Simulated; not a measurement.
An input for (V,W)N alloy cell VWN2 (rock salt start):

Input:
```yaml
crystal:
  lattice:
    - [-0.000000029, 4.252922852, 4.252922831]
    - [4.251543935, 0.001378866, 4.251543936]
    - [4.252922776, 4.252922797, 0.000000026]
  atoms:
    - { symbol: W, position: [-0.000000016, -0.000000004, 0.000000044] }
    - { symbol: W, position: [-0.000000014, -0.000000001, 0.500000008] }
    - { symbol: V, position: [-0.000000057, 0.50000004, 0.000000017] }
    - { symbol: V, position: [-0.000000022, 0.499999985, 0.499999997] }
    - { symbol: W, position: [0.500000022, 0.000000003, -0.000000009] }
    - { symbol: W, position: [0.500000029, 0.000000001, 0.499999985] }
    - { symbol: V, position: [0.50000002, 0.499999965, -0.000000025] }
    - { symbol: V, position: [0.500000098, 0.499999932, 0.499999976] }
    - { symbol: N, position: [0.242041805, 0.273874932, 0.242041484] }
    - { symbol: N, position: [0.242041892, 0.273874817, 0.742041698] }
    - { symbol: N, position: [0.257958098, 0.726125229, 0.257958529] }
    - { symbol: N, position: [0.257958061, 0.726125173, 0.757958456] }
    - { symbol: N, position: [0.742041941, 0.273874729, 0.242041558] }
    - { symbol: N, position: [0.742041865, 0.273874779, 0.742041458] }
    - { symbol: N, position: [0.75795815, 0.72612527, 0.2579583] }
    - { symbol: N, position: [0.757958133, 0.726125149, 0.757958528] }
basis:
  ecutwfc: 420
  ecutrho_ratio: 4
  xc_grid: 2
kpoints:
  mp_grid: { grid: [5, 5, 5] }
hamiltonian:
  xc: pbe
  dispersion: none
  pseudopotentials: { kind: paw }
scf:
  n_extra_bands: 25
  occupations: { method: fermi_dirac, width: 0.05 }
output:
  forces: true
  stress: true
relax:
  f_tol: 0.03
  max_steps: 90
  cell: { stress_tol: 0.15 }
```

All values below come from PBE (plane waves to 420 eV, PAW). Scalar-relativistic, without spin–orbit coupling; the runs are not spin-polarised. Its k-point mesh 5×5×5, Fermi–Dirac width 0.05 eV.

Task: Write the closing report of this run, without the band table and long remarks, to eight decimals at most.

Result: 
```
SCF converged after 6 iterations
Free energy (F): -56267.104665 eV
Harris-Foulkes:  -56267.104665 eV  (|F-HF|=0.00e0)
Internal energy: -56267.003631 eV  (E = F + TS)
E sigma→0 (E₀):  -56267.054148 eV
Entropy (-TS):   -0.101033 eV (-6.315 meV/atom)
Fermi energy:    20.517529 eV
--- Per-component energies (eV) ---
  E_band       = -573.227515
  E_kinetic    = 4215.585176
  E_local      = -6607.988158  (includes V_loc(G=0)·N_el)
  E_nonlocal   = 180.968144
  E_hartree    = 2659.059911
  E_xc         = -2076.928549
  E_vxc        = -2237.629543  (∫ρ·V_xc dr)
  E_paw        = -39718.252650  (= ΣΔE_a)
  E_vpaw       = -1442.284572  (= ΣTr[D̂ρ^β])
  E_aug_tail   = 0.001565  (compensation charges beyond the density's cutoff)
  E_ewald      = -14919.449070
  E_smearing   = -0.101033  (= −TS)
  E_closure    = 0.000000  (closes the sum)
  Σ components = -56267.104665   (vs F -56267.104665, Δ=0.00e0)
--- Forces (eV/Å), atoms counted from 1 ---
  atom   1  W      0.00000000     0.00000000     0.00000000
  atom   2  W      0.00000000    0.00000000     0.00000000
  atom   3  V      0.00000000     0.00000000    0.00000000
  atom   4  V      0.00000000     0.00000000     0.00000000
  atom   5  W     0.00000000    0.00000000    0.00000000
  atom   6  W      0.00000000    0.00000000     0.00000000
  atom   7  V      0.00000000     0.00000000     0.00000000
  atom   8  V      0.00000000    0.00000000    0.00000000
  atom   9  N     -0.00110957     0.00110957    -0.00110957
  atom  10  N     -0.00110957     0.00110957    -0.00110957
  atom  11  N      0.00110957    -0.00110957     0.00110957
  atom  12  N      0.00110957    -0.00110957     0.00110957
  atom  13  N     -0.00110957     0.00110957    -0.00110957
  atom  14  N     -0.00110957     0.00110957    -0.00110957
  atom  15  N      0.00110957    -0.00110957     0.00110957
  atom  16  N      0.00110957    -0.00110957     0.00110957
  max |Σ_I F_I| component: 3.69e-18 eV/Å
--- Stress (GPa, compression-positive) ---
       -0.000831      -0.029039       0.029039
       -0.029039      -0.000831      -0.029039
        0.029039      -0.029039      -0.000831
  P = ⅓ Tr σ = -0.0008 GPa (-0.008 kbar)
--- Relaxed structure (11 steps of the walk, 10 accepted, 2 SCFs on fresh bases) ---
  F+E_penalty+E_count = -56267.10466480 eV   max|allowed force component| = 1.110e-3 eV/Å   (the final SCF, on the basis selected at the relaxed cell)
  cell:  # Å, volume = 152.3078 Å³
    - [0.0, 4.05692179, 4.05692179]
    - [4.43696991, -0.38004812, 4.43696991]
    - [4.05692179, 4.05692179, 0.0]
  atoms:
    - { symbol: W, position: [0.0, 0.0, 0.0] }
    - { symbol: W, position: [0.0, 0.0, 0.5] }
    - { symbol: V, position: [0.0, 0.5, 0.0] }
    - { symbol: V, position: [0.0, 0.5, 0.50000000] }
    - { symbol: W, position: [0.50000000, 0.0, 0.0] }
    - { symbol: W, position: [0.5, 0.0, 0.50000000] }
    - { symbol: V, position: [0.50000000, 0.50000000, 0.0] }
    - { symbol: V, position: [0.50000000, 0.50000000, 0.50000000] }
    - { symbol: N, position: [0.24474863, 0.26575411, 0.24474863] }
    - { symbol: N, position: [0.24474863, 0.26575411, 0.74474863] }
    - { symbol: N, position: [0.25525137, 0.73424589, 0.25525137] }
    - { symbol: N, position: [0.25525137, 0.73424589, 0.75525137] }
    - { symbol: N, position: [0.74474863, 0.26575411, 0.24474863] }
    - { symbol: N, position: [0.74474863, 0.26575411, 0.74474863] }
    - { symbol: N, position: [0.75525137, 0.73424589, 0.25525137] }
    - { symbol: N, position: [0.75525137, 0.73424589, 0.75525137] }
```

Cost: about 110 core-seconds (a rough figure).
